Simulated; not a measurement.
Related cells compared by their step of the vacuum level across the slab (top less bottom).

Cell A: a layer of MoSe2 (P6₃/mmc), 48 atoms, hexagonal cell of 13.11 Å (148.8 Å²), symmetry P3m1 within 0.02 Å, 3.4 Å thick under 16 Å of vacuum, in-plane vectors held at the crystal's; planes from bottom to top: Se16 | Mo16 | Se15S; added, foreign or displaced atoms, within the planes: S bound to 3 Mo at 2.40 Å; spin state with PBE: run without spin, k-point mesh 2×2×1.
```xyz
48
Lattice="13.1081 0.0000 0.0000 -6.5540 11.3519 0.0000 0.0000 0.0000 19.1689" Properties=species:S:1:pos:R:3 pbc="T T T"
Mo     0.0025     0.0037     9.5909
Se     1.6478     0.9667    11.2569
Se     1.6369     0.9435     7.9050
Mo    -1.6341     2.8383     9.5909
Se     0.0226     3.7816    11.2569
Se    -0.0030     3.7838     7.9050
Mo    -3.2770     5.6756     9.5908
Se    -1.6335     6.6191    11.2648
Se    -1.6406     6.6232     7.9120
Mo     8.1922     8.5141     9.5908
Se    -3.2770     9.4657    11.2648
Se    -3.2770     9.4575     7.9120
Mo     3.2770     0.0026     9.5823
Se     4.9062     0.9667    11.2569
Se     4.9172     0.9435     7.9050
Mo     1.6606     2.8507     9.5661
Se     3.2770     3.7840     7.8512
Mo     0.0023     5.6746     9.5823
Se     1.6518     6.6035    11.2569
Se     1.6372     6.6246     7.9050
Mo    -1.6382     8.5141     9.5908
Se     0.0010     9.4605    11.2672
Se     0.0013     9.4607     7.9164
Mo     6.5516     0.0037     9.5909
Se     8.1898     0.9476    11.2693
Se     8.1933     0.9456     7.9161
Mo     4.8934     2.8507     9.5661
Se     6.5314     3.7816    11.2569
Se     6.5570     3.7838     7.9050
Mo     3.2770     5.6505     9.5661
Se     4.9022     6.6035    11.2569
Se     4.9169     6.6246     7.9050
Mo     1.6405     8.5100     9.5909
Se     3.2770     9.4568    11.2693
Se     3.2770     9.4608     7.9161
Mo     9.8311     0.0000     9.5937
Se    11.4723     0.9476    11.2693
Se    11.4688     0.9456     7.9161
Mo     8.1881     2.8383     9.5909
Se     9.8311     3.7829    11.2672
Se     9.8311     3.7824     7.9164
Mo     6.5518     5.6746     9.5823
Se     8.1876     6.6191    11.2648
Se     8.1947     6.6232     7.9120
Mo     4.9136     8.5100     9.5909
Se     6.5531     9.4605    11.2672
Se     6.5527     9.4607     7.9164
S      3.2770     3.7840    11.0751
```

Cell B: a Janus layer of MoSSe, made from a layer of MoSe2 (P6₃/mmc) by putting S for all Se of the top plane, 48 atoms, hexagonal cell of 13.11 Å (148.8 Å²), symmetry P3m1 within 0.02 Å, 3.2 Å thick under 16 Å of vacuum, in-plane vectors held at the crystal's; planes from bottom to top: Se16 | Mo16 | S16; added, foreign or displaced atoms, forming the top plane: 16 times S bound to 3 Mo at 2.42 Å; spin state with PBE: run without spin, k-point mesh 2×2×1.
```xyz
48
Lattice="13.1081 0.0000 0.0000 -6.5540 11.3519 0.0000 0.0000 0.0000 18.9791" Properties=species:S:1:pos:R:3 pbc="T T T"
Mo     0.0000     0.0000     9.5792
S      1.6385     0.9460    11.0930
Se     1.6385     0.9460     7.8913
Mo    -1.6385     2.8380     9.5792
S      0.0000     3.7840    11.0930
Se     0.0000     3.7840     7.8913
Mo    -3.2770     5.6760     9.5792
S     -1.6385     6.6220    11.0930
Se    -1.6385     6.6220     7.8913
Mo     8.1925     8.5139     9.5792
S     -3.2770     9.4599    11.0930
Se    -3.2770     9.4599     7.8913
Mo     3.2770     0.0000     9.5792
S      4.9155     0.9460    11.0930
Se     4.9155     0.9460     7.8913
Mo     1.6385     2.8380     9.5792
S      3.2770     3.7840    11.0930
Se     3.2770     3.7840     7.8913
Mo     0.0000     5.6760     9.5792
S      1.6385     6.6220    11.0930
Se     1.6385     6.6220     7.8913
Mo    -1.6385     8.5139     9.5792
S      0.0000     9.4599    11.0930
Se     0.0000     9.4599     7.8913
Mo     6.5540     0.0000     9.5792
S      8.1925     0.9460    11.0930
Se     8.1925     0.9460     7.8913
Mo     4.9155     2.8380     9.5792
S      6.5540     3.7840    11.0930
Se     6.5540     3.7840     7.8913
Mo     3.2770     5.6760     9.5792
S      4.9155     6.6220    11.0930
Se     4.9155     6.6220     7.8913
Mo     1.6385     8.5139     9.5792
S      3.2770     9.4599    11.0930
Se     3.2770     9.4599     7.8913
Mo     9.8311     0.0000     9.5792
S     11.4696     0.9460    11.0930
Se    11.4696     0.9460     7.8913
Mo     8.1925     2.8380     9.5792
S      9.8311     3.7840    11.0930
Se     9.8311     3.7840     7.8913
Mo     6.5540     5.6760     9.5792
S      8.1925     6.6220    11.0930
Se     8.1925     6.6220     7.8913
Mo     4.9155     8.5139     9.5792
S      6.5540     9.4599    11.0930
Se     6.5540     9.4599     7.8913
```

Computed with an electronic-structure code (plane waves, PAW), its PAW set soft_1, cutoff 420 eV. The structures are at rest with PBE+D3(BJ), within the held lattices; other levels are single points on them. Neutral cells; Fermi-Dirac smearing of at most 0.05 eV in the solids, energies taken to zero width. The lattices are those relaxed with PBE+D3(BJ), so at other levels the solids can be strained, which adds to the spread. Larger cells are relaxed from a start prepared with the learned potential CHGNet till forces fall under 0.03 eV/Å, which some starts already meet. The structures are the rest points that the relaxations reached, not proven lowest. The d electrons get no Hubbard U. No correction for cell size. The runs are scalar-relativistic, without spin-orbit coupling. A dispersion term ran beside these levels; it doesn't touch the electrons. The step measures the slab's dipole per area along the normal.

**Question.** Predict the step of the vacuum level across the slab (top less bottom) (eV) of each cell with HSE06.

**Answer.** 
| system | HSE06 |
|---|---|
| A | 0.04 |
| B | 0.78 |

With HSE06 the value of B exceeds that of A by 0.74 eV.

**Question.** And at the other levels?

**Answer.** 
```
cell   PBE
----  ----
A     0.04
B     0.75
```

With PBE the value of B exceeds that of A by 0.71 eV.

The program is an electronic-structure code.
